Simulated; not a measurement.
## GaN: response to strain

Take GaN in the zinc blende structure (space group F-43m, No. 216; a = 4.549 Å) as the base. Axes: x, y, z lie along the cube axes.

Strains are applied to the cell and any free atomic positions relax; under biaxial strain the out-of-plane vector relaxes too.

Levels (PAW, earlier PAW set): PBE (420 eV, no spin-orbit coupling); r2SCAN (500 eV, no spin-orbit coupling); HSE06 (420 eV, spin-orbit coupling left out); PBE+SOC (420 eV, with spin-orbit coupling); HSE06+SOC (420 eV, noncollinear with spin-orbit coupling).

Band gaps by level, all at the geometries relaxed with PBE:

```csv
case,PBE,r2SCAN,HSE06,PBE+SOC,HSE06+SOC
base,1.54 eV,1.94 eV,2.75 eV,1.54 eV,2.74 eV
"biaxial strain −1.06 %, plane normal [001], relaxed out of plane",1.57 eV,1.98 eV,2.79 eV,1.57 eV,2.79 eV
"biaxial strain +0.59 %, plane normal [001], relaxed out of plane",1.47 eV,1.87 eV,2.67 eV,1.47 eV,2.67 eV
uniaxial strain ε_xx = +0.53 %,1.50 eV,?,2.70 eV,1.50 eV,2.70 eV
uniaxial strain ε_xx = +1.91 %,1.39 eV,1.78 eV,2.58 eV,1.39 eV,2.57 eV
tensor shear ε_xz = −3.02 %,1.28 eV,?,2.49 eV,1.28 eV,2.49 eV
```

Question: Complete the table.

Answer: 
- uniaxial strain ε_xx = +0.53 %, r2SCAN: 1.90 eV
- tensor shear ε_xz = −3.02 %, r2SCAN: 1.67 eV

Single points use the geometry relaxed with PBE. The spin-orbit shifts are approximate. Stability against distortions was not tested. This is not the structure that GaN has at room temperature and ambient pressure.
